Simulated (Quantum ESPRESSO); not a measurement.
Output of a Quantum ESPRESSO run (abridged):

```
     G-vector sticks info
     --------------------
     sticks:   dense  smooth     PW     G-vecs:    dense   smooth      PW
     Sum        1597    1597    465                47937    47937    7497

     bravais-lattice index     =            1
     lattice parameter (alat)  =       7.6861  a.u.
     unit-cell volume          =     454.0711 (a.u.)^3
     number of atoms/cell      =            5
     number of atomic types    =            3
     number of electrons       =        42.00
     number of Kohn-Sham states=           25
     kinetic-energy cutoff     =      85.0000  Ry
     charge density cutoff     =     340.0000  Ry
     scf convergence threshold =      1.0E-11
     mixing beta               =       0.7000
     number of iterations used =            8  plain     mixing
     Exchange-correlation= PBESOL
                           (   1   4  10   8   0   0   0)

     crystal axes: (cart. coord. in units of alat)
               a(1) = (   1.000000   0.000000   0.000000 )
               a(2) = (   0.000000   1.000000   0.000000 )
               a(3) = (   0.000000   0.000000   1.000000 )

     reciprocal axes: (cart. coord. in units 2 pi/alat)
               b(1) = (  1.000000  0.000000  0.000000 )
               b(2) = (  0.000000  1.000000  0.000000 )
               b(3) = (  0.000000  0.000000  1.000000 )

     ./Rb.upf
     Pseudo is Norm-conserving + core correction, Zval =  9.0
     Using radial grid of 2280 points,  6 beta functions with:

     ./Re.upf
     Pseudo is Norm-conserving + core correction, Zval = 15.0
     Using radial grid of 1362 points,  8 beta functions with:

     ./O.upf
     Pseudo is Norm-conserving + core correction, Zval =  6.0
     Using radial grid of  936 points,  5 beta functions with:

     atomic species   valence    mass     pseudopotential
     Rb                9.00    85.46780     Rb( 1.00)
     Re               15.00   186.20700     Re( 1.00)
     O                 6.00    15.99900     O ( 1.00)

     48 Sym. Ops., with inversion, found

   Cartesian axes

     site n.     atom                  positions (alat units)
         1        Rb     tau(   1) = (   0.0000000   0.0000000   0.0000000  )
         2        Re     tau(   2) = (   0.5000000   0.5000000   0.5000000  )
         3        O      tau(   3) = (   0.5000000   0.5000000   0.0000000  )
         4        O      tau(   4) = (   0.0000000   0.5000000   0.5000000  )
         5        O      tau(   5) = (   0.5000000   0.0000000   0.5000000  )

     number of k points=    35  Fermi-Dirac smearing, width (Ry)=  0.0073
                       cart. coord. in units 2pi/alat
        k(    1) = (   0.0000000   0.0000000   0.0000000), wk =   0.0039062
        k(    2) = (   0.0000000   0.0000000   0.1250000), wk =   0.0234375
        k(    3) = (   0.0000000   0.0000000   0.2500000), wk =   0.0234375
   [... 32 lines left out ...]

     Dense  grid:    47937 G-vectors     FFT dimensions: (  45,  45,  45)

     Initial potential from superposition of free atoms

     starting charge      41.9757, renormalised to      42.0000

     Self-consistent Calculation

     iteration #  1     ecut=    85.00 Ry     beta= 0.70
     Davidson diagonalization with overlap
     ethr =  1.00E-02,  avg # of iterations =  2.0

     total energy              =    -325.73562971 Ry
     estimated scf accuracy    <       1.61063765 Ry

     iteration #  2     ecut=    85.00 Ry     beta= 0.70
     Davidson diagonalization with overlap
     ethr =  3.83E-03,  avg # of iterations =  2.8

     total energy              =    -324.95629251 Ry
     estimated scf accuracy    <      10.03353305 Ry

     iteration #  3     ecut=    85.00 Ry     beta= 0.70
     Davidson diagonalization with overlap
     ethr =  3.83E-03,  avg # of iterations =  2.1

     total energy              =    -326.67009171 Ry
     estimated scf accuracy    <       0.14060165 Ry

   [... 10 blocks of this kind left out ...]

     iteration # 14     ecut=    85.00 Ry     beta= 0.70
     Davidson diagonalization with overlap
     ethr =  1.02E-13,  avg # of iterations =  3.2

     total energy              =    -326.67359661 Ry
     estimated scf accuracy    <          3.3E-11 Ry

     iteration # 15     ecut=    85.00 Ry     beta= 0.70
     Davidson diagonalization with overlap
     ethr =  1.00E-13,  avg # of iterations =  2.0

     End of self-consistent calculation

          k = 0.0000 0.0000 0.0000 (  6031 PWs)   bands (ev):

   -71.4334 -33.1338 -33.1338 -33.1338 -14.6616  -8.5856  -7.8935  -7.8935
     1.0449   1.0449   1.0449   5.9773   5.9773   5.9773   7.6940   7.6940
     7.6940   8.1242   8.1242   8.1242   8.7773   8.7773   8.7773  11.9532
    11.9532

          k = 0.0000 0.0000 0.1250 (  6007 PWs)   bands (ev):

   -71.4334 -33.1366 -33.1337 -33.1337 -14.6515  -8.5567  -7.8905  -7.8479
     1.0619   1.0619   1.0716   5.4418   5.9598   5.9598   7.2708   7.2708
     7.6262   7.7642   7.9741   7.9741   8.7883   9.4409   9.4409  11.9546
    12.6051

   [... 33 blocks of this kind left out ...]

     the Fermi energy is    10.8565 ev

!    total energy              =    -326.67359661 Ry
     estimated scf accuracy    <          3.1E-12 Ry
     smearing contrib. (-TS)   =      -0.00331206 Ry
     internal energy E=F+TS    =    -326.67028454 Ry

     The total energy is F=E-TS. E is the sum of the following terms:
     one-electron contribution =     -92.90287197 Ry
     hartree contribution      =      67.67181837 Ry
     xc contribution           =     -72.77695162 Ry
     ewald contribution        =    -228.66227933 Ry

     convergence has been achieved in  15 iterations

     Forces acting on atoms (cartesian axes, Ry/au):

     atom    1 type  1   force =     0.00000000    0.00000000    0.00000000
   [... zero for the other atoms too ...]

     Total force =     0.000000     Total SCF correction =     0.000000

          total   stress  (Ry/bohr**3)                   (kbar)     P=     -189.76
  -0.00128994   0.00000000   0.00000000         -189.76        0.00        0.00
   0.00000000  -0.00128994   0.00000000            0.00     -189.76        0.00
   0.00000000   0.00000000  -0.00128994            0.00        0.00     -189.76

   JOB DONE.
```

Task: Write an input that gives this output.

Result: Other spellings and defaults could give the same log, and not every line can be read from it. The input that was run (DFT, PBEsol, plane waves, PseudoDojo standard norm-conserving (PBESOL) pseudopotentials):

```fortran
&CONTROL
  calculation = 'scf',
  prefix = 'RbReO3',
  outdir = './tmp',
  pseudo_dir = './',
  tprnfor = .true.,
  tstress = .true.,
/
&SYSTEM
  ibrav = 1,
  celldm(1) = 7.6861340893,
  nat = 5,
  ntyp = 3,
  ecutwfc = 85,
  occupations = 'smearing',
  smearing = 'fd',
  degauss = 0.0073499,
/
&ELECTRONS
  conv_thr = 1.0e-11,
/
ATOMIC_SPECIES
Rb    85.4678  Rb.upf
Re   186.2070  Re.upf
O     15.9990  O.upf
ATOMIC_POSITIONS {crystal}
Rb    0.0000000000    0.0000000000    0.0000000000
Re    0.5000000000    0.5000000000    0.5000000000
O     0.5000000000    0.5000000000    0.0000000000
O     0.0000000000    0.5000000000    0.5000000000
O     0.5000000000    0.0000000000    0.5000000000
K_POINTS {automatic}
8 8 8  0 0 0
```

The starting cell comes from a database of computed structures (which also holds hypothetical and non-ambient phases and stackings), without a prior relaxation at this level. Its lattice was rescaled by a random factor within 2.5 % of one. Spin polarisation is off. With a pressure of about -19 GPa the cell is away from its equilibrium volume at this level.
